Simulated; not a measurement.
Take KTaO₃ in the cubic perovskite structure (space group Pm-3m, No. 221; a = 3.985 Å) as the base. Axes: x, y, z lie along the cube axes.

Calculations: unnamed code, PBEsol, PAW, cutoff 420 eV, no spin-orbit coupling.

Base values:

* **Band gap**: 2.14 eV
* **Smallest direct gap**: 2.75 eV

Now apply this change: the cell is stretched by 5.34 % along x with no lateral relaxation, atoms relaxed at fixed cell within the symmetry P4/mmm, which keeps them at their centrosymmetric sites (no polar shift of Ta against O).

Problem. What does the calculation give for the stress, band gap and smallest direct gap after the change?

Solution. The stress (xx, yy, zz, yz, xz, xy; compression positive) amounts to (-18.24, -3.64, -3.64, 0.00, 0.00, 0.00) GPa; the band gap decreases by 0.172 eV, from 2.14 eV to 1.96 eV; the smallest direct gap falls by 0.21 eV (2.75 eV → 2.54 eV).

Spin-orbit coupling, missing from the scalar runs, can matter with Ta. The cells carry an imposed strain or load. Stability against distortions was not tested; a polar shift along x, which such a stretch favours, would change the stress and the gaps.
